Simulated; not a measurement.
Most stable of the computed structures of the (111)A surface of zinc-blende BP (B plane on top) against the chemical potentials. Δμ(H) counts from half an H2 molecule at 0 K; Δμ(B) runs from -0.86 eV (P-rich) to 0 (B-rich), a span set by the bulk's formation energy. Candidates: 2x2 B vacancy; 2x2 with 3 H on 4 top atoms; 2x2 B adatom at H3; 2x2 P adatom at T4; 2x2 cell from a buckled start [spin, 1.0 μB a cell]; P trimer, 2x2; H on every top atom [spin start, no net moment]; B trimer, 2x2 (like top atoms buckled by 0.5 Å); relaxed from the ideal B-terminated 1x1 [spin, 3.0 μB a cell]; 2x2 B adatom at T1; 2x2 P adatom at H3; 2x2 B adatom at T4 (3 B–B bonds formed); 2x2 with 2 H on 4 top atoms [spin, 1.0 μB a cell]; 2x2 P adatom at T1 (2 B–P bonds formed); 2x2 with 1 H on 4 top atoms. Reservoirs: B: alpha boron, P: black phosphorus. These are constructed structures in small cells; real faces may alloy, dewet or reconstruct in larger ones, and not all known structures of the face are among them. Slabs of about 14 Å with all that they carry, Fermi-Dirac smearing of 0.025 eV. Bottom of the slabs: H caps. Relaxed from the named starts with such symmetry as they have, on meshes of like density; energies extrapolated to zero smearing; no spin-orbit coupling, no U. Spin-polarised runs, if any, are marked in brackets, and their order is one that fits the cell; the others ran without spin.

Method: PBE (plane waves to 420 eV, PAW).

| Δμ(H) (eV) | Δμ(B) = -0.86 eV | Δμ(B) = -0.64 eV | Δμ(B) = -0.43 eV | Δμ(B) = -0.21 eV | Δμ(B) = 0.00 eV |
|---|---|---|---|---|---|
| -2.0 | P trimer, 2x2 | P trimer, 2x2 | P trimer, 2x2 | P trimer, 2x2 | P trimer, 2x2 |
| -1.5 | P trimer, 2x2 | P trimer, 2x2 | P trimer, 2x2 | P trimer, 2x2 | P trimer, 2x2 |
| -1.0 | P trimer, 2x2 | P trimer, 2x2 | P trimer, 2x2 | ___ | ___ |
| -0.5 | ___ | H on every top atom | H on every top atom | H on every top atom | H on every top atom |
| 0.0 | H on every top atom | H on every top atom | H on every top atom | H on every top atom | H on every top atom |

Question: Complete the blanks.

Answer: 
- -1.0, Δμ(B) = -0.21 eV: P trimer, 2x2
- -1.0, Δμ(B) = 0.00 eV: 2x2 with 3 H on 4 top atoms
- -0.5, Δμ(B) = -0.86 eV: P trimer, 2x2
